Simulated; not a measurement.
Hf vacancy + O vacancy in monoclinic HfO2 (start: the Hf site; O(1) 2.15 Å away; 96-site cell, 2×2×2 shifted sampling), charge −2. These are PBE, PAW (plane waves to 420 eV) values and carry that method's errors.

| Item | Result |
|---|---|
| total energy of the defect cell | -523245.4128 eV |
| total energy of the perfect cell | -539573.7597 eV |
| μ(O) in O2 molecule in a box, atoms added −1 | -564.9684 eV |
| μ(Hf) in hcp Hf, atoms added −1 | -15721.3624 eV |
| Δμ(O), O-rich | 0.000 eV |
| Δμ(Hf), O-rich | -10.381 eV |
| valence-band maximum on the cell's zero | 13.691 eV |
| image correction with alignment | 1.394 eV |
| Fermi level above the maximum | 3.30 eV |

**Question.** Work out the formation energy.

**Answer.** E_f = E(defect) − E(perfect) − Σ n μ + q (E_VBM + E_F) + E_corr = 16328.347 − (16296.712) + (-33.981) + (1.394) = -0.95 eV.
